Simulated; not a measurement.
Band offsets of CdO less CaO at a (001) junction, both in the rock salt type on the lattice of CaO strained by -3 %, plain interfaces, from a 6/6 superlattice relaxed at PBE. Every level ran on that geometry; hybrids on coarser meshes.

Levels used, each named beside its values: PBE (plane waves to 420 eV, PAW); HSE06 (plane waves to 420 eV, PAW); HSE06 with spin-orbit coupling (plane waves to 420 eV, PAW). Geometries and values that name no level are of the first. Values not marked SOC have no spin–orbit coupling; PBE gaps are too small against experiment. Its k-point mesh 9×9×1, Fermi–Dirac width 0.01 eV. HSE06 ran on meshes of its own (6×6×4, 5×5×1, 5×5×4); its edges and gaps are taken over the mesh and over extra points off it, mostly where PBE has its edges.

| level | valence offset (eV) | conduction offset (eV) | alignment |
|---|---|---|---|
| HSE06 | +0.29 | -4.21 | type I |
| HSE06+SOC | +0.28 | -4.20 | type I |

### Question
Why is there no PBE row?

### Answer
PBE closes the gap, or all but closes it, in a layer or in the superlattice, so band counts don't tell its edges and its line-up can't be trusted.
